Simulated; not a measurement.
Starting structure for a constructed model of the (111) surface of fcc Al, a pseudomorphic layer of Sn in the other hollow (bottom of the slab: a bare face, its two planes held).

```
CELL_PARAMETERS angstrom
      2.85810     0.00000     0.00000
     -1.42905     2.47518     0.00000
      0.00000     0.00000    30.00000
ATOMIC_POSITIONS crystal
  Al 0.33333 0.66667 0.26949
  Al 0.66667 0.33333 0.34728
  Al 0.00000 0.00000 0.42507
  Al 0.33333 0.66667 0.50286
  Al 0.66667 0.33333 0.58064
  Al 0.00000 0.00000 0.65843
  Sn 0.66667 0.33333 0.73051
```

Method: PBE (plane waves to 420 eV, PAW).

Set-up: 7 atoms, 13.8 Å thick at the start with caps and adatoms (thin: gaps and levels are the slab's own); mesh 15x15x1; 0.1 eV smearing; dipole correction on; 2 atoms held, the rest relaxed; held to the start's symmetry, so lower structures may exist; no spin, no spin-orbit, no U. Held atoms (counted from 1): 1, 2.

Which atoms move most when this structure relaxes, how far, and what energy is gained?

the energy falls by 0.57 eV. In PBE it lies 0.02 eV a 1x1 cell over the lowest computed structure of the same composition (a pseudomorphic layer of Sn in the host's stacking). Moves over a fifth of the largest (Å, atoms counted from 1):

```json
[
 {"atom": "Sn7", "Δx": "0.00", "Δy": "0.00", "Δz": "0.74"}
]
```

Path of the relaxation:

```json
[
 {"step": "1", "E − E_final (eV)": "0.570", "largest force component (eV/Å)": "2.248"},
 {"step": "2", "E − E_final (eV)": "0.127", "largest force component (eV/Å)": "0.704"},
 {"step": "3", "E − E_final (eV)": "0.032", "largest force component (eV/Å)": "0.160"},
 {"step": "4", "E − E_final (eV)": "0.006", "largest force component (eV/Å)": "0.045"},
 {"step": "5", "E − E_final (eV)": "0.000", "largest force component (eV/Å)": "0.010"},
 {"step": "6", "E − E_final (eV)": "0.000", "largest force component (eV/Å)": "0.002"}
]
```
